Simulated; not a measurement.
Take WC (space group P-6m2, No. 187; a = 2.922 Å, c = 2.846 Å; relaxed with 0.1 eV smearing) as the base. Axes: x lies along a and z along c of the hexagonal cell.

The values are results of DFT with PBE, PAW potentials and a 420 eV plane-wave cutoff, spin-orbit coupling left out, not measurements.

For the base:

Shortest interatomic distance: 2.207 Å
Pressure: 0.0 GPa
Band gap: zero

Perturbation: a pure shear with ε_xz = ε_zx = 0.0029, atoms relaxed at fixed cell.

Problem. Estimate the effect on the energy relative to the base, shortest interatomic distance, pressure and band gap.

Solution. The energy grows by 0.3 meV/atom; the shortest interatomic distance decreases by 0.005 Å, from 2.207 Å to 2.202 Å; the pressure (mean of the normal stresses, compression positive) stays 0.0 GPa; the band gap is still zero.

The cells carry an imposed strain or load. Stability against distortions was not tested. All final runs are without spin polarisation.
